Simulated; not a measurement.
TaRu (P4/mmm, No. 123; start mp-1217908) was calculated with PBEsol (PAW).

The input as run:

Input:
```yaml
crystal:
  lattice:
    - [2.1532754203, -2.1534085617, 0.0]
    - [2.1532754203, 2.1534085617, 0.0]
    - [0.0, 0.0, 3.4065564041]
  atoms:
    - { symbol: Ta, position: [0.5, 0.5, 0.5] }
    - { symbol: Ru, position: [0.0, 0.0, 0.0] }
basis:
  ecutwfc: 520
  ecutrho_ratio: 4
  xc_grid: 2
kpoints:
  mp_grid: { grid: [20, 20, 14] }
hamiltonian:
  xc: pbesol
  dispersion: none
  pseudopotentials: { kind: paw }
scf:
  occupations: { method: fermi_dirac, width: 0.05 }
output:
  forces: true
  stress: true
  eigenvalues: true
relax:
  f_tol: 0.004
  escape_saddle: false
  max_steps: 80
  cell: { stress_tol: 0.02, fix: [volume] }
```

From the output:

```
Relaxation: its limit of steps is 80 (relax.max_steps)
Crystal: 2 atoms, lattice volume = 31.592 Å³
Basis set: ecut = 520 eV, 825 PW (Γ), exchange–correlation on 48×48×54 points (8 copies of the dense FFT grid, shifted against one another)
Bands: 19, of which v1, the nominal top of the filled ones, is band 15 counted from 1 (14 counted from 0)
Symmetry: 8 space group operations
Space group: Cmmm (ITA 65), of the structure as read, at distance tolerance 3.2e-5 Å
k-points: 888 of 5600
Functional: x = pbesol(κ = 0.804, μ = 0.12345679012345678), c = pbesol(β = 0.046)
SCF iter   1: F=—  HF=-15623.592517 eV  |F-HF|=—  |Δ(HF+E_count)|=         —  Δρ=9.02e-3  dr2=3.04e-2
SCF iter   2: F=—  HF=-15623.590181 eV  |F-HF|=—  |Δ(HF+E_count)|=   2.34e-3  Δρ=4.96e-3  dr2=1.04e-2
  ...
SCF 1 converged in 6 iterations: F = -15623.588734 eV  dr2 = 7.61e-9
Crystal: 2 atoms, lattice volume = 31.592 Å³
Initial density: handed on by an earlier stage of this run
SCF 2 converged in 6 iterations: F = -15623.588732 eV  dr2 = 4.17e-14
Crystal: 2 atoms, lattice volume = 31.592 Å³
SCF 3 converged in 9 iterations: F = -15623.588738 eV  dr2 = 5.17e-18
Crystal: 2 atoms, lattice volume = 31.592 Å³
SCF iter   7: F=-15623.588738 eV  HF=-15623.588738 eV  |F-HF|=1.82e-12  |Δ(HF+E_count)|=  1.82e-12  Δρ=6.64e-10  dr2=1.68e-16
SCF iter   8: F=-15623.588738 eV  HF=-15623.588738 eV  |F-HF|=5.46e-12  |Δ(HF+E_count)|=    0.00e0  Δρ=6.58e-10  dr2=1.82e-16
SCF 4 converged in 8 iterations: F = -15623.588738 eV  dr2 = 1.82e-16
SCF converged after 8 iterations
Free energy (F): -15623.588738 eV
Internal energy: -15623.573951 eV  (E = F + TS)
E sigma→0 (E₀):  -15623.581345 eV
Fermi energy:    21.263664 eV
--- Forces (eV/Å), atoms counted from 1 ---
  atom   1  Ta    -0.00000000     0.00000000     0.00000000
  atom   2  Ru     0.00000000     0.00000000     0.00000000
--- Stress (GPa, compression-positive) ---
       -5.201889       0.000000      -0.000000
        0.000000      -5.204609       0.000000
       -0.000000       0.000000      -5.203159
  P = ⅓ Tr σ = -5.2032 GPa (-52.032 kbar)
```

The cell is one volume of an energy–volume scan, off the minimum.

The PAW data were made under PBE.

Note: the run has no spin polarisation, so it can have missed a magnetic state. Note: the relaxation could not lower the start's symmetry, so the cell can be a saddle point above a distorted one.

A start named mp-… is a Materials Project structure, which can be a computed phase never made.
